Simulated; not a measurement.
AlN (Fm-3m, No. 225, 2 atoms in the cell; start mp-1330; high-pressure phase), treated with PBEsol (PAW).

Settings: plane-wave cutoff 520 eV, 14×14×14 k mesh, Fermi–Dirac smearing 0.01 eV, scalar-relativistic PAW data made under PBE.

Cell (relaxed at this level):

AlN has the cubic space group Fm-3m (No. 225), the rock salt structure, Pearson symbol cF8. Lattice parameters: a = 4.045 Å, b = 4.045 Å, c = 4.045 Å, α = 90.00°, β = 90.00°, γ = 90.00°. Al on 4b is surrounded by 6 N at 2.023 Å (octahedral). N on 4a is surrounded by 6 Al at 2.023 Å (octahedral). (Neighbours: up to the widest gap in distance over summed covalent radii, below 1.35, at either atom; cation-cation and far metal-metal contacts left out.)
(The calculation used a cell of 2 atoms; values per cell refer to that cell.)

Problem. Predict the band gap and smallest direct gap on the k points sampled.

Solution. 
* **band gap**: 4.55 eV (indirect)
* **smallest direct gap on the k points sampled**: 5.63 eV

A start named mp-… is a Materials Project structure, which need not be a measured phase.

The program is a first-principles code.
